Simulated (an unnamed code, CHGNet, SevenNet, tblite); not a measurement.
**How well does each level of theory give the lattice parameter a of antifluorite K2S?**

Reference value: 7.391 Å (measured, temperature not stated, not corrected to a static lattice; as tabulated in Syrotyuk et al. (2015), arXiv:1510.06546).

Problem. What do GFN1-xTB, CHGNet 0.3.0, SevenNet-0, SevenNet-l3i5, LDA, PBE, PBEsol, HSE06, PBE0 give, and how far is each from the reference?

Solution. 
```csv
level (code),value (Å),difference (%)
GFN1-xTB (tblite),7.123,-3.63
CHGNet 0.3.0 (CHGNet),7.468,+1.04
SevenNet-0 (SevenNet),7.462,+0.96
SevenNet-l3i5 (SevenNet),7.459,+0.92
LDA (unnamed code),7.190,-2.72
PBE (unnamed code),7.463,+0.97
PBEsol (unnamed code),7.337,-0.73
HSE06 (unnamed code),7.422,+0.42
PBE0 (unnamed code),7.418,+0.37
```

The reference's temperature isn't stated, so close values are not ranked against it. Off by more than 1.25 % (a bound picked here): GFN1-xTB (-3.63 %), LDA (-2.72 %).

The measured value isn't corrected to a static lattice, so vibrations enter the comparison. A static lattice is as a rule a little smaller than the measured one.  GFN1-xTB: the method was fitted mainly to molecules. GFN1-xTB: this level closes the gap of the solid. GFN1-xTB: the run uses a supercell at the zone centre in place of a k mesh. Cutoffs and k meshes differ between the levels. The unnamed code's density-functional and Hartree–Fock values are scalar-relativistic unless marked +SOC, with PAW data made under PBE.

Machine-learned potentials (CHGNet 0.3.0, SevenNet-0, SevenNet-l3i5) are trained on DFT data, which may include these solids.

Differences are worked out from the printed values.

The unnamed code is a first-principles code.
